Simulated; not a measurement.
Bond-angle distributions (per cent of the angles at each element, bins of 10°) of a relaxed model of amorphous Si$_{30}$N$_{44}$Hf$_{3}$ at 3.59 g/cm³. These are PBE, scalar-relativistic without spin-orbit coupling (plane waves to 420 eV, PAW) values and carry that method's errors.

It comes from a melt-quench run on a machine-learned potential (CHGNet), relaxed afterwards by DFT. N atoms were pushed apart under 1.9 Å during the dynamics, to hinder bonds among them. The hot cell started wider than the set density and was brought back towards it in steps. It is the lowest in DFT energy of 2 quenches. It is a model cell: composition and starting density were chosen by hand, and all elements were melted together. No dispersion term was used. Its density started from a set value of 3.81 and ended at 3.59 g/cm³. Cooling (nominally 450 K/ps over its main leg) ran many orders faster than in experiment, which tends to leave more defects and strain. One small periodic cell is one sample of the glass; other quenches scatter about these values. Volume and shape were free in the relaxation. On a 2×2×2 Γ-centred mesh force components of up to 0.13 eV/Å stay, since the relaxation ran on the zone centre alone.

Bonds are counted up to Si-Si 2.60 Å, Si-N 2.18 Å, Si-Hf 2.89 Å, N-N 1.70 Å, N-Hf 2.71 Å, Hf-Hf 3.34 Å. Two cations that share two anions don't count as bonded, nor two that share one unless they lie closer than Si-Si 2.38 Å, Si-Hf 2.81 Å, Hf-Hf 3.25 Å.

```tsv
angle (°)	at Si	at N	at Hf
50-60	0	0	0
60-70	0	0	14
70-80	1	3	21
80-90	6	11	12
90-100	19	15	10
100-110	24	13	10
110-120	30	21	7
120-130	17	11	2
130-140	3	19	17
140-150	1	5	0
150-160	0	3	5
160-170	1	0	0
170-180	0	0	2
```

They go with these counts of neighbours within the cut-offs, cation contacts included: Si mean 4.0, most often 4; N mean 3.1, most often 3; Hf mean 5.7, over only three atoms, with no commonest count.
